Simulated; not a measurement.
## O on the 1x1 (100) surface of rock-salt ZrC (cut with top plane C + Zr), one in a 1x1 cell, started at the site 'bridge C-Zr (span 2.4 Å)'

Host crystal: rock-salt ZrC, a metal or without a clear band gap (PBE).

Level of theory: PBE (plane waves to 420 eV, PAW).

Set-up: 9 atoms, 7.0 Å thick at the start under the adsorbate (thin: gaps and levels are the slab's own); mesh 8x8x1; 0.1 eV smearing; dipole correction on; 4 atoms held, the rest relaxed; start symmetry kept, larger cells not searched; no spin, no spin-orbit, no U, no dispersion correction. At the end it is bonded to C + 3 Zr. In PBE it is, or lies within 0.03 eV of, the lowest of the starts that converged.

* **energy of the end state, in which the adsorbate paired with a surface C atom, against ½ O2(g)**: -2.73 eV
* **work function of the top face**: 4.44 eV
* **change of the work function**: 0.52 eV
* **change of the step from the bottom to the top vacuum level, against the clean slab**: 0.54 eV
* **energy released by relaxation**: 4.37 eV
* **height of the binding atom over the mean of the host atoms within 0.3 Å of the top one**: 1.230 Å
* **largest move of a host atom**: 0.12 Å
* **note**: in the relaxation the adsorbate left its starting site by 0.7 Å
* **cost**: roughly 3 core-minutes

A negative adsorption energy means that the adsorbate is more stable on the surface than in its reference.
